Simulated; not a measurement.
Functionals compared on the (0001) surface of hexagonal (lonsdaleite) Si in its 1x1 cell, outermost plane spacing 0.80 Å in the ideal cut, in the program (plane waves, PAW). The structure was relaxed with PBE; the other rows are single points on it, each with its references at the same level. Cutoff 420 eV (500 eV for r2SCAN).

Set-up: 10 atoms, 13.5 Å thick at the start; mesh 8x8x1; 0.025 eV smearing; dipole correction on; all atoms relaxed; start symmetry kept, larger cells not searched; no spin (no spin-polarised run to compare, though such a face may carry moments), no spin-orbit, no U. The slab shows no gap over 0.04 eV on its mesh. These notes are the PBE run's.

```
functional  surface energy (J/m²)  work function of the top face (eV)          rough cost of the single point
----------  ---------------------  ----------------------------------  --------------------------------------
PBE                          1.62                                4.68                                       –
LDA                          1.74                                4.86             very roughly 7 core-seconds
PBEsol                       1.70                                4.72           around 7 core-seconds (rough)
RPBE                          ___                                 ___           around 7 core-seconds (rough)
r2SCAN                       1.82                                4.79  about 17 core-seconds (a rough figure)
```

Complete the blanks.


- RPBE, surface energy (J/m²): 1.55
- RPBE, work function of the top face (eV): 4.60

The program is a code for electronic structure.
